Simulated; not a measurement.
CaAlO2F (model structure, started from the SrVO2H type, P4/mmm, No. 123, 5 atoms in the cell), treated with dielectric-dependent PBEsol hybrid (PAW).

Run with plane-wave cutoff 460 eV, 6×6×6 k mesh, Fermi–Dirac smearing 0.01 eV, exact-exchange fraction 0.298 as found, scalar-relativistic PAW data made under PBE.

The cell is the one relaxed with PBEsol. Conventional cell: a = 3.7269 Å, b = 3.7269 Å, c = 3.6773 Å, α = 90.00°, β = 90.00°, γ = 90.00°.

```yaml
crystal:
  lattice:
    - [3.72693, 0.00000, 0.00000]
    - [0.00000, 3.72693, 0.00000]
    - [0.00000, 0.00000, 3.67728]
  atoms:
    - { symbol: Ca, position: [0.50000, 0.50000, 0.50000] }
    - { symbol: Al, position: [0.00000, 0.00000, 0.00000] }
    - { symbol: O, position: [0.50000, 0.00000, 0.00000] }
    - { symbol: O, position: [0.00000, 0.50000, 0.00000] }
    - { symbol: F, position: [0.00000, 0.00000, 0.50000] }
```

Task: List the 17 lowest band energies at Γ above −25 eV (eV, relative to the valence band maximum), grouping those that round alike.

Result: At Γ: -22.15 (×2), -21.96, -20.06, -18.28, -9.67, -8.18 (×2), -4.54 (×2), -2.34, -1.62, -1.09 (×2), 6.41, 6.97, 7.87.

Note: the run warned that its exchange threshold was loose for the stress; the relaxation could raise the start's symmetry but not lower it, so the cell can be a saddle point; cell and atoms aren't relaxed at this level (pressure -4.7 GPa).

A model structure was made by putting elements into a prototype or built by hand; it is no filed structure, need not be a known phase, and can be a saddle point held by its symmetry.
